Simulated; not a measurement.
A structure of (PbS)6/(PbSe)6 rock salt (001) superlattice on PbS -3.0% off equilibrium:

```xyz
24
Lattice="4.1219 0.0000 0.0000 0.0000 4.1219 0.0000 0.0000 0.0000 37.8603" Properties=species:S:1:pos:R:3 pbc="T T T"
Pb     0.0000     0.0000     0.0000
S      2.0610     2.0610     0.0000
Pb     2.0610     2.0610     3.0657
S      0.0000     0.0000     3.0657
Pb     0.0000     0.0000     6.1314
S      2.0610     2.0610     6.1314
Pb     2.0610     2.0610     9.1971
S      0.0000     0.0000     9.1971
Pb     0.0000     0.0000    12.2628
S      2.0610     2.0610    12.2628
Pb     2.0610     2.0610    15.3285
S      0.0000     0.0000    15.3285
Pb     0.0000     0.0000    18.4835
Se     2.0610     2.0610    18.4835
Pb     2.0610     2.0610    21.7278
Se     0.0000     0.0000    21.7278
Pb     0.0000     0.0000    24.9722
Se     2.0610     2.0610    24.9722
Pb     2.0610     2.0610    28.2165
Se     0.0000     0.0000    28.2165
Pb     0.0000     0.0000    31.4609
Se     2.0610     2.0610    31.4609
Pb     2.0610     2.0610    34.7052
Se     0.0000     0.0000    34.7052
```

Method: PBE (plane waves to 420 eV, PAW). Spin–orbit coupling is left out. Its k-point mesh 8×8×1, Fermi–Dirac width 0.01 eV.

What forces act on the atoms (eV/Å, in the order given), and what is the pressure?


```tsv
atom	Fx	Fy	Fz
Pb1	0.000	0.000	0.074
S2	0.000	0.000	-0.089
Pb3	0.000	0.000	-0.024
S4	0.000	0.000	-0.015
Pb5	0.000	0.000	0.003
S6	0.000	0.000	-0.001
Pb7	0.000	0.000	-0.003
S8	0.000	0.000	0.001
Pb9	0.000	0.000	0.024
S10	0.000	0.000	0.015
Pb11	0.000	0.000	-0.074
S12	0.000	0.000	0.089
Pb13	0.000	0.000	-0.051
Se14	0.000	0.000	0.081
Pb15	0.000	0.000	0.017
Se16	0.000	0.000	0.018
Pb17	0.000	0.000	-0.001
Se18	0.000	0.000	-0.010
Pb19	0.000	0.000	0.001
Se20	0.000	0.000	0.010
Pb21	0.000	0.000	-0.017
Se22	0.000	0.000	-0.018
Pb23	0.000	0.000	0.051
Se24	0.000	0.000	-0.081
```

Pressure: 4.72 GPa.
